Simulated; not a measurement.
Li$_{2}$NiO$_{2}$ (space group P-3m1, No. 164; ferromagnetic; a cell from a computed database, its experimental status unchecked)

```cif
data_Li2NiO2
_chemical_formula_sum 'Li2 Ni1 O2'
_space_group_name_H-M_alt 'P-3m1'
_space_group_IT_number 164
_space_group_name_Hall '-P 3 2"'
_cell_length_a 3.13572
_cell_length_b 3.13572
_cell_length_c 5.02908
_cell_angle_alpha 90.000
_cell_angle_beta 90.000
_cell_angle_gamma 120.000
loop_
_atom_site_label
_atom_site_type_symbol
_atom_site_symmetry_multiplicity
_atom_site_Wyckoff_symbol
_atom_site_fract_x
_atom_site_fract_y
_atom_site_fract_z
_atom_site_occupancy
Li1 Li 2 d 0.66667 0.33333 0.14846 1
Ni1 Ni 1 b 0.00000 0.00000 0.50000 1
O1 O 2 d 0.33333 0.66667 0.26662 1
```

Computed with PBE (PAW; 420 eV plane waves; no spin-orbit coupling), earlier PAW set. k-mesh 12×12×7 (Γ-centred); smearing 0.05 eV (Fermi–Dirac).

| Item | Result |
|---|---|
| Volume per atom | 8.56 Å³ |
| Density | 4.05 g/cm³ |
| Band gap | 1.38 eV, indirect, k = (0, 1/4, -0.429) in the run's primitive reciprocal basis → H–A (56 % along) |
| Magnetic state | ferromagnetic |
| Total energy | -1477.159 eV/atom (σ→0; compares only within this code and set-up) |

No phonon test of stability was made. No Hubbard U is applied and the magnetic state is the run's own (Li2NiO2 ferromagnetic); small cells can't hold the antiferromagnetic order that many such compounds have, so gaps and moments can be off.
